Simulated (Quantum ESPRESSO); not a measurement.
A relaxation of the atoms of Hf (P-3m1, 2 atoms in the cell) with Quantum ESPRESSO.

Method: PBE, SSSP 1.1.2 efficiency (PBE) pseudopotentials (plane waves; Quantum ESPRESSO 7.5).

The input file:

```fortran
&CONTROL
  calculation = 'relax',
  prefix = 'hf',
  outdir = './tmp/',
  pseudo_dir = './',
  forc_conv_thr = 1.9e-03,
/
&SYSTEM
  ibrav = 4,
  A = 3.2059499173,
  C = 5.0752500000,
  nat = 2,
  ntyp = 1,
  ecutwfc = 60,
  occupations = 'smearing',
  smearing = 'fd',
  degauss = 0.0073499,
/
&ELECTRONS
  conv_thr = 1.0d-10,
/
&IONS
/
ATOMIC_SPECIES
Hf   178.4900  Hf-sp.oncvpsp.upf
ATOMIC_POSITIONS {angstrom}
Hf    0.0000000000    1.8509560477    1.4188115137
Hf    1.6029749586    0.9254780239    3.8064375000
K_POINTS {automatic}
8 8 5  0 0 0
```

Output (repeated stretches shortened):

```
     Self-consistent Calculation

     iteration #  1     ecut=    60.00 Ry     beta= 0.70

     Threshold (ethr) on eigenvalues was too large:
     Diagonalizing with lowered threshold

     total energy              =    -225.64667433 Ry
     estimated scf accuracy    <       0.05526466 Ry

     iteration #  2     ecut=    60.00 Ry     beta= 0.70

     total energy              =    -225.64842021 Ry
     estimated scf accuracy    <       0.03564181 Ry

     iteration #  3     ecut=    60.00 Ry     beta= 0.70

     total energy              =    -225.65823877 Ry
     estimated scf accuracy    <       0.00756904 Ry

   [... 7 blocks of this kind left out ...]

     iteration # 11     ecut=    60.00 Ry     beta= 0.70

     total energy              =    -225.65946184 Ry
     estimated scf accuracy    <          5.1E-10 Ry

     iteration # 12     ecut=    60.00 Ry     beta= 0.70
     End of self-consistent calculation

     the Fermi energy is    14.4555 ev

!    total energy              =    -225.65946184 Ry
     estimated scf accuracy    <          1.6E-11 Ry
     smearing contrib. (-TS)   =      -0.00348032 Ry
     internal energy E=F+TS    =    -225.65598151 Ry

     convergence has been achieved in  12 iterations

     Forces acting on atoms (cartesian axes, Ry/au):

     atom    1 type  1   force =     0.00000000    0.00000000   -0.02644477
     atom    2 type  1   force =     0.00000000    0.00000000    0.02644477

     Total force =     0.037399     Total SCF correction =     0.000022

     BFGS Geometry Optimization
     Energy error            =      1.4E-03 Ry
     Gradient error          =      2.6E-02 Ry/Bohr

     number of scf cycles    =   1
     number of bfgs steps    =   0

   [... lines left out ...]
     the Fermi energy is    14.4566 ev
!    total energy              =    -225.66275558 Ry
     Total force =     0.000075     Total SCF correction =     0.000002
     bfgs converged in   6 scf cycles and   5 bfgs steps
   [... lines left out ...]
     (criteria: energy <  1.0E-04 Ry, force <  1.9E-03 Ry/Bohr)

     End of BFGS Geometry Optimization

     Final energy             =    -225.6627555777 Ry

     File ./tmp/hf.bfgs deleted, as requested
Begin final coordinates

ATOMIC_POSITIONS (angstrom)
Hf               0.0000000000        1.8509560477        1.3440163420
Hf               1.6029749586        0.9254780239        3.8812326717
End final coordinates

   JOB DONE.
```

The run converged. 

Summary of the result:
| Quantity | Value |
|---|---|
| Free energy E − TS | -3070.2982 eV |
| Fermi level (on the code's own zero) | 14.46 eV |
| Largest force (vector length) | 0.001 eV/Å |
| Relaxation steps | 5 |

The starting cell has typed, rounded lattice constants, without a prior relaxation at this level. Its lattice was rescaled by up to half a per cent. For this run, on top of that: one atom moved by 0.15 angstrom. The relaxation keeps the symmetry of its start, so its end need not be a minimum.

Cost on one core of a shared machine: roughly 3 min.
